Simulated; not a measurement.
# One hop of In vacancy in tetragonal indium, neutral cell

Consider In vacancy in tetragonal indium, neutral cell. Method: PBE, PAW (plane waves to 420 eV).

36-site cell at the relaxed PBE lattice, a 2×2×2 k-point mesh shifted by half a step, smearing 0.10 eV, spin-restricted, no finite-size correction. Static, classical nuclei. Forms of the defect that were not tried may lie lower.

Barriers: single points on a 3×3×3 k-point mesh shifted by half a step at the bands' geometries.

```
Route                                       Start site over the lowest site run (eV)  Hop (Å)  Forward barrier (eV)  Backward barrier (eV)                                                                                           Neighbours at the start  Neighbours at the saddle                        Saddle order  Forward, on the band's own sampling (eV)
------------------------------------------  ----------------------------------------  -------  --------------------  ---------------------  ----------------------------------------------------------------------------------------------------------------  ------------------------  ----------------------------------  ----------------------------------------
a nearby In atom hops onto the vacant site                                      0.00     3.14                  0.20                   0.20  2 In at 3.25, In at 3.33, In at 3.34, 2 In at 3.37, In at 3.38, In at 3.48, In at 3.51, In at 3.52, In at 3.53 Å            4 In at 3.14 Å  not checked, on a symmetry element                                      0.18
```

The hop is along half the body diagonal of the tetragonal cell, one of eight equivalent ones. The hop within the basal plane, along the a axis, was not run and may have a lower or higher barrier. The path comes from a nudged elastic band with a climbing image.  A band can be held on a symmetry element, so unchecked saddle points there may be too high.

The whole set of runs took around 1.6 core-hours (rough).
